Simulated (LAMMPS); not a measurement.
Consider a symmetric tilt boundary about [001] in Pt (fcc), boundary plane (850) of one grain on (8-50) of the other (0 K).

Computed with classical force field (static), pair style eam, the elements' _u3.eam files (universal-3 set of Foiles, Baskes and Daw) (LAMMPS).

The boundary energy (lowest found) is 0.865 J/m² and the excess volume comes out as 0.14 Å. The Σ is 89. The rotation about the axis is 64.01 °. The disorientation (full cubic symmetry) is 25.99 ° and the largest excess energy of an atom is 0.42 eV. The lattice constant at 0 K is 3.920 Å and the strongest segregation energy of Ni (against a site inside a grain; negative favours the boundary) is -0.78 eV. The share of the sites tried (only those nearest the boundary plane) that bind Ni by over 0.05 eV comes out as 53 %. The cost is around 3 core-minutes (rough).

Potential: the _u3.eam files of the LAMMPS distribution; the Cu file's header cites Foiles et al, Phys Rev B, 33, 7983 (1986).
